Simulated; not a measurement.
The parent structure is SnO in the litharge type structure (space group P4/nmm, No. 129; a = 3.836 Å, c = 4.757 Å; layered, stacked along the Cartesian z axis).

(Cell as relaxed with PBE-D3(BJ).)

Levels (PAW, earlier PAW set): PBE-D3(BJ) (420 eV, no SOC); r2SCAN+rVV10 (500 eV, without spin-orbit coupling).

Each level relaxes its own structure.

| base | PBE-D3(BJ) | r2SCAN+rVV10 |
|---|---|---|
| volume per atom | 17.50 Å³ | 17.13 Å³ |
| lattice parameter a | 3.836 Å | 3.793 Å |
| band gap | zero | zero |

It is then changed as follows: the cell is scaled by 1.0569 in all directions, atoms relaxed at fixed cell.

| quantity | PBE-D3(BJ) | r2SCAN+rVV10 |
|---|---|---|
| pressure (mean of the normal stresses, compression positive) | -5.7 GPa | … |
| gap character | indirect, M–Γ (71 % along) → M | … |
| band gap | 1.14 eV | … |

Q: Given the PBE-D3(BJ) results, estimate those of r2SCAN+rVV10.

A: 
- pressure (mean of the normal stresses, compression positive), r2SCAN+rVV10: -6.6 GPa
- gap character, r2SCAN+rVV10: indirect, M–Γ line (near k = (0.111, 0.111, 0) in the primitive reciprocal basis) → M
- band gap, r2SCAN+rVV10: 1.31 eV

PBE-D3(BJ)'s pressure lies 0.9 GPa above r2SCAN+rVV10's; they agree on the gap character, indirect from a point on the M–Γ line to M (the point's exact place depends on the k-points sampled); PBE-D3(BJ)'s band gap lies 0.17 eV below r2SCAN+rVV10's. Neither level is exact; r2SCAN+rVV10 is the comparison here, not a measurement.

The cells carry an imposed strain or load. No phonon test of stability was made. All final runs are without spin polarisation. The zero or small gap of SnO can change with the level of theory.
